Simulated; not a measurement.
This concerns the energy of the reaction between neutral defects in KCl (rock salt, Fm-3m). Reaction: cell B → cell A + 3/2 Cl2 (gas). A negative value means that the right-hand side lies lower.

Cell A: a supercell of 64 sites of KCl (rock salt, Fm-3m) with four empty Cl sites amid 6 K; the closest two of these centres are 4.5 Å apart, the farthest 11.1 Å; spin state with PBE: net moment 2.0 μB a cell, k-point mesh 2×2×2.
```yaml
crystal:
  lattice:
    - [12.76293, 0.00000, 0.00000]
    - [0.00000, 12.76293, 0.00000]
    - [0.00000, 0.00000, 12.76293]
  atoms:
    - { symbol: K, position: [0.00047, 0.99931, 0.00254] }
    - { symbol: Cl, position: [0.25003, 0.99979, 0.99886] }
    - { symbol: K, position: [0.00089, 0.25101, 0.24905] }
    - { symbol: Cl, position: [0.25068, 0.25093, 0.24961] }
    - { symbol: K, position: [0.25121, 0.00153, 0.24915] }
    - { symbol: Cl, position: [0.00146, 0.00183, 0.24782] }
    - { symbol: K, position: [0.24747, 0.24983, 0.99952] }
    - { symbol: Cl, position: [0.99996, 0.24914, 0.99824] }
    - { symbol: K, position: [0.99794, 0.00390, 0.49527] }
    - { symbol: Cl, position: [0.25030, 0.00125, 0.49807] }
    - { symbol: K, position: [0.99994, 0.25411, 0.74863] }
    - { symbol: Cl, position: [0.24908, 0.24930, 0.74969] }
    - { symbol: K, position: [0.25228, 0.99892, 0.74800] }
    - { symbol: K, position: [0.24914, 0.25096, 0.49973] }
    - { symbol: Cl, position: [0.99930, 0.25137, 0.49949] }
    - { symbol: K, position: [0.00002, 0.49961, 0.00037] }
    - { symbol: Cl, position: [0.24996, 0.50006, 0.00016] }
    - { symbol: K, position: [0.00222, 0.75031, 0.24617] }
    - { symbol: Cl, position: [0.24950, 0.75085, 0.25152] }
    - { symbol: K, position: [0.25065, 0.50020, 0.25003] }
    - { symbol: Cl, position: [0.00156, 0.49953, 0.24965] }
    - { symbol: K, position: [0.25044, 0.74994, 0.00022] }
    - { symbol: Cl, position: [0.00013, 0.74981, 0.00037] }
    - { symbol: K, position: [0.99805, 0.49706, 0.49864] }
    - { symbol: Cl, position: [0.24777, 0.50248, 0.50022] }
    - { symbol: K, position: [0.99970, 0.74790, 0.75399] }
    - { symbol: Cl, position: [0.25020, 0.74851, 0.75074] }
    - { symbol: K, position: [0.24996, 0.49925, 0.75035] }
    - { symbol: Cl, position: [0.99918, 0.50062, 0.74894] }
    - { symbol: K, position: [0.25339, 0.75223, 0.50180] }
    - { symbol: K, position: [0.50039, 0.99792, 0.00050] }
    - { symbol: Cl, position: [0.75072, 0.99940, 0.00019] }
    - { symbol: K, position: [0.49991, 0.25058, 0.25311] }
    - { symbol: Cl, position: [0.75019, 0.25055, 0.25047] }
    - { symbol: K, position: [0.75105, 0.00328, 0.25101] }
    - { symbol: Cl, position: [0.50140, 0.99984, 0.24956] }
    - { symbol: K, position: [0.75269, 0.24997, 0.00029] }
    - { symbol: K, position: [0.49926, 0.00132, 0.49947] }
    - { symbol: Cl, position: [0.74697, 0.00289, 0.50015] }
    - { symbol: K, position: [0.49962, 0.24979, 0.74762] }
    - { symbol: Cl, position: [0.75022, 0.24858, 0.75096] }
    - { symbol: K, position: [0.74657, 0.99907, 0.74920] }
    - { symbol: Cl, position: [0.49947, 0.99944, 0.75036] }
    - { symbol: K, position: [0.74910, 0.25086, 0.50101] }
    - { symbol: Cl, position: [0.49882, 0.25141, 0.50047] }
    - { symbol: K, position: [0.50017, 0.50235, 0.00070] }
    - { symbol: Cl, position: [0.75022, 0.50053, 0.00187] }
    - { symbol: K, position: [0.49601, 0.75037, 0.25151] }
    - { symbol: K, position: [0.75118, 0.49788, 0.25258] }
    - { symbol: Cl, position: [0.50083, 0.50127, 0.25053] }
    - { symbol: K, position: [0.75014, 0.74977, 0.99733] }
    - { symbol: Cl, position: [0.50076, 0.75018, 0.00201] }
    - { symbol: K, position: [0.49914, 0.50107, 0.50056] }
    - { symbol: Cl, position: [0.74907, 0.49972, 0.50251] }
    - { symbol: K, position: [0.49904, 0.74909, 0.75129] }
    - { symbol: Cl, position: [0.74832, 0.74834, 0.75227] }
    - { symbol: K, position: [0.74868, 0.49849, 0.75150] }
    - { symbol: Cl, position: [0.49930, 0.49936, 0.75065] }
    - { symbol: K, position: [0.74614, 0.75191, 0.50508] }
    - { symbol: Cl, position: [0.49884, 0.75108, 0.50095] }
```

Cell B: a supercell of 64 sites of KCl (rock salt, Fm-3m) with one empty Cl site amid 6 K; an odd number of electrons; spin state with PBE: net moment 1.0 μB a cell, k-point mesh 2×2×2.
```
CELL_PARAMETERS angstrom
     12.76293     0.00000     0.00000
      0.00000    12.76293     0.00000
      0.00000     0.00000    12.76293
ATOMIC_POSITIONS crystal
  K  0.00000 0.00056 0.00000
  Cl 0.24996 0.99996 0.00000
  K  0.00000 0.25000 0.24944
  Cl 0.24996 0.25000 0.25004
  K  0.24997 0.99997 0.25003
  Cl 0.00000 0.99978 0.25022
  K  0.25015 0.25000 0.00000
  Cl 0.00000 0.25000 0.00000
  K  0.00000 0.00368 0.50000
  Cl 0.24978 0.99978 0.50000
  K  0.00000 0.25000 0.75056
  Cl 0.24996 0.25000 0.74996
  K  0.24997 0.99997 0.74997
  Cl 0.00000 0.99978 0.74978
  K  0.25056 0.25000 0.50000
  Cl 0.00000 0.25000 0.50000
  K  0.00000 0.49944 0.00000
  Cl 0.24996 0.50004 0.00000
  K  0.00000 0.75000 0.24632
  Cl 0.24978 0.75000 0.25022
  K  0.24997 0.50003 0.25003
  Cl 0.00000 0.50022 0.25022
  K  0.25056 0.75000 0.00000
  Cl 0.00000 0.75000 0.00000
  K  0.00000 0.49632 0.50000
  Cl 0.24978 0.50022 0.50000
  K  0.00000 0.75000 0.75368
  Cl 0.24978 0.75000 0.74978
  K  0.24997 0.50003 0.74997
  Cl 0.00000 0.50022 0.74978
  K  0.25368 0.75000 0.50000
  K  0.50000 0.00015 0.00000
  Cl 0.75004 0.99996 0.00000
  K  0.50000 0.25000 0.24985
  Cl 0.75004 0.25000 0.25004
  K  0.75003 0.99997 0.25003
  Cl 0.50000 0.99996 0.25004
  K  0.74985 0.25000 0.00000
  Cl 0.50000 0.25000 0.00000
  K  0.50000 0.00056 0.50000
  Cl 0.75022 0.99978 0.50000
  K  0.50000 0.25000 0.75015
  Cl 0.75004 0.25000 0.74996
  K  0.75003 0.99997 0.74997
  Cl 0.50000 0.99996 0.74996
  K  0.74944 0.25000 0.50000
  Cl 0.50000 0.25000 0.50000
  K  0.50000 0.49985 0.00000
  Cl 0.75004 0.50004 0.00000
  K  0.50000 0.75000 0.24944
  Cl 0.75022 0.75000 0.25022
  K  0.75003 0.50003 0.25003
  Cl 0.50000 0.50004 0.25004
  K  0.74944 0.75000 0.00000
  Cl 0.50000 0.75000 0.00000
  K  0.50000 0.49944 0.50000
  Cl 0.75022 0.50022 0.50000
  K  0.50000 0.75000 0.75056
  Cl 0.75022 0.75000 0.74978
  K  0.75003 0.50003 0.74997
  Cl 0.50000 0.50004 0.74996
  K  0.74632 0.75000 0.50000
  Cl 0.50000 0.75000 0.50000
```

Reference: an isolated Cl2 molecule (singlet) in a box of 11 × 11 × 14 Å.

Plane-wave PAW calculations with the program, its default PAW set, cutoff 420 eV, 500 eV for r2SCAN. The structures are at rest with PBE, within the held lattices; other levels are single points on them. Neutral cells; Fermi-Dirac smearing of at most 0.05 eV in the solids, energies taken to zero width. The lattices are those relaxed with PBE, so at other levels the solids can be strained, which adds to the spread. Larger cells are relaxed from a start prepared with the learned potential CHGNet, on a coarser mesh till forces fall under 0.03 eV/Å, which some starts already meet. A dispersion term (D3(BJ), or D4 for r2SCAN) was computed beside these levels and is taken off wherever the name lacks it. The PAW files were made for PBE and serve at the other functionals too. Space groups of crystals are read within 0.01 Å. Nuclei at rest; no vibrational terms. No structure search was made; lower ones may exist. No search over spin orders was made beyond those shown. No correction for cell size. Cell B has symmetry Pm-3m within 0.02 Å and got no random move, so less symmetric positions, which may lie lower, weren't tried.

Problem. Predict the value from r2SCAN.

Solution. 14.37 eV, for cell B → cell A + 3/2 Cl2 (gas).

Problem. List the value at the remaining levels and say how far they part.

Solution. 
```json
[
 {"Method": "PBE", "value (eV)": "13.16", "less r2SCAN": "-1.21"}
]
```

The levels shown span 1.21 eV, from PBE (13.16) to r2SCAN (14.37).
